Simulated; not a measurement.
A 65-atom cell of O on the N site + 1 H in zinc-blende BN, charge +1, off equilibrium (a step of a relaxation). Computed with PBE, PAW (plane waves to 420 eV). 2×2×2 shifted k-points, spin-polarised from a moment of 1 μB. The relaxation began from the geometry relaxed at the charge before, with small random moves. Other starts of this defect can end lower.

```
65
Lattice="7.250 0.000 0.000 0.000 0.000 -7.250 0.000 7.250 0.000" Properties=species:S:1:pos:R:3 pbc="T T T"
B      0.015    -0.024     0.014
B      0.026     1.770    -1.790
B      1.873     1.754     0.063
B      1.830    -0.020    -1.798
O      0.959     2.707    -0.846
N      0.912     0.906    -2.691
N      2.728     0.891    -0.893
N      2.733     2.705    -2.701
B     -0.022     3.662     0.085
B      0.030     5.442    -1.793
B      1.826     5.425     0.023
B      1.904     3.671    -1.845
N      0.922     6.335    -0.886
N      0.956     4.544    -2.687
N      2.743     4.513    -0.891
N      2.725     6.323    -2.707
B      0.000    -0.026    -3.626
B      0.004     1.790    -5.428
B      1.824     1.799    -3.615
B      1.819    -0.030    -5.416
N      0.918     2.705    -4.505
N      0.911     0.890    -6.333
N      2.710     0.883    -4.517
N      2.717     2.693    -6.338
B      0.071     3.658    -3.585
B      0.007     5.426    -5.415
B      1.844     5.436    -3.615
B      1.832     3.596    -5.412
N      0.916     6.327    -4.517
N      0.922     4.512    -6.330
N      2.731     4.509    -4.518
N      2.727     6.320    -6.330
B      3.637    -0.025     0.006
B      3.648     1.793    -1.794
B      5.448     1.790     0.001
B      5.444    -0.019    -1.808
N      4.552     2.699    -0.896
N      4.508     0.851    -2.706
N      6.364     0.906    -0.896
N      6.513     2.840    -2.555
B      3.651     3.600     0.014
B      3.652     5.425    -1.801
B      5.449     5.423     0.024
B      5.468     3.643    -1.761
N      4.546     6.322    -0.898
N      4.556     4.505    -2.702
N      6.369     4.525    -0.866
N      6.359     6.324    -2.705
B      3.620    -0.037    -3.624
B      3.620     1.774    -5.442
B      5.141     1.496    -3.907
B      5.430    -0.049    -5.449
N      4.504     2.693    -4.555
N      4.538     0.879    -6.352
N      6.345     0.841    -4.565
N      6.362     2.700    -6.326
B      3.648     3.606    -3.612
B      3.637     5.406    -5.424
B      5.450     5.412    -3.612
B      5.449     3.605    -5.416
N      4.537     6.302    -4.523
N      4.548     4.507    -6.328
N      6.365     4.506    -4.501
N      6.354     6.313    -6.340
H     -1.178     2.199    -3.248
```

Problem. Which atoms (counted from 1) feel the largest forces, and how much energy is released by the end of this relaxation?

Solution. 
```
atom     Fx     Fy     Fz  size (eV/Å)
----  -----  -----  -----  -----------
N40    0.94   0.39   0.60         1.18
H65   -0.49   0.07   0.09         0.50
O5    -0.15  -0.27  -0.29         0.42
B18    0.10   0.06   0.34         0.36
B2    -0.06   0.30   0.17         0.35
```
Relaxation lowers the energy by 0.12 eV.
